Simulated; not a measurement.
How far PBE-D3(BJ) and r2SCAN+rVV10 part for Bi2Te3, Te → In

Base system: Bi$_{2}$Te$_{3}$ in the Bi2Te3 type structure (space group R-3m, No. 166; a = 4.387 Å, c = 30.290 Å (hexagonal axes)).

(Cell as relaxed with PBE-D3(BJ).)

Levels (PAW, earlier PAW set): PBE-D3(BJ) (420 eV, spin-orbit coupling left out); r2SCAN+rVV10 (500 eV, no spin-orbit coupling).

Each level relaxes its own structure.

```
base                 PBE-D3(BJ)  r2SCAN+rVV10
-------------------  ----------  ------------
volume per atom        33.66 Å³      35.01 Å³
lattice parameter a     4.387 Å       4.396 Å
band gap                0.27 eV       0.68 eV
```

Perturbation: In takes the place of Te on all its sites; the structure is relaxed again.

```
quantity                       PBE-D3(BJ)  r2SCAN+rVV10
-----------------------------  ----------  ------------
c/a ratio                           6.023         6.065
shortest interatomic distance     3.091 Å       3.079 Å
```

PBE-D3(BJ)'s c/a ratio lies 0.042 below r2SCAN+rVV10's; PBE-D3(BJ)'s shortest interatomic distance lies 0.012 Å above r2SCAN+rVV10's (0.4 %), but the pairs differ: In–In between layers with PBE-D3(BJ), Bi–In with r2SCAN+rVV10. Neither level is exact; r2SCAN+rVV10 is the comparison here, not a measurement.

Spin-orbit coupling, missing from the scalar runs, can matter with Bi and Te. Whether these cells are dynamically stable was not tested. As relaxed here, In3Bi2 is a hypothetical phase, not in the database extracts checked. The zero or small gap of Bi2Te3 can change with the level of theory.
